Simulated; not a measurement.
The slab is Si(100) 2x1 dimer surface, one row of 4 dimers, 5 layers, bottom layer H-capped and fixed, every top atom capped by H; cell 7.7 x 15.3 Å; two neighbouring H replaced by OH; about 5 Å thick over the host's atoms, 24 atoms held; the lower dihydride is canted and the layers over it are shifted sideways by a few tenths of an Å, alike in all states. Level of theory: PBE-D3(BJ) (plane waves to 420 eV, PAW). k mesh 2 x 1 x 1. The slab states were run without spin polarisation. A thicker slab, a larger cell or a denser mesh can move such energies by a tenth of an eV or more. No zero-point or entropy terms are included. Each state was relaxed from one prepared geometry.

One TMB a cell is brought to Si(100)-2x1:H with two OH. Relaxed result near the molecule:

```
atom    x (Å)   y (Å)   z (Å)
------  -----  ------  ------
Si(5)   8.711   6.378   6.389
H(30)   8.794   4.460   9.014
H(31)   4.601   4.430   9.013
Si(34)  4.080   8.312   7.512
Si(36)  8.709  10.241   6.395
H(60)   8.795  12.134   9.018
H(61)   4.599  12.164   9.016
O(62)   4.323   8.293   9.217
H(63)   3.460   8.285   9.695
O(64)   9.256   8.285   9.234
H(65)   8.371   8.249   9.638
B(a0)   5.698   8.304  10.267
C(a1)   6.450   6.923   9.896
H(a2)   5.807   6.049  10.075
H(a3)   6.789   6.852   8.845
H(a4)   7.340   6.761  10.529
C(a5)   6.451   9.676   9.869
H(a6)   6.787   9.726   8.817
H(a7)   5.811  10.555  10.035
H(a8)   7.345   9.845  10.494
C(a9)   5.007   8.318  11.718
H(a10)  4.389   9.213  11.896
H(a11)  4.383   7.430  11.911
H(a12)  5.783   8.321  12.500
```

Problem. What is the adsorption energy against the free TMB and the slab before, and how much of it is dispersion?

Solution. -0.55 eV (negative: bound); the D3 term gives -0.59 eV of it. Its closest contacts to the rest of the cell: B(a0)...O(62) 1.73 Å, H(a4)...H(65) 2.02 Å, H(a8)...H(65) 2.08 Å.

Here TMB is trimethylboron.
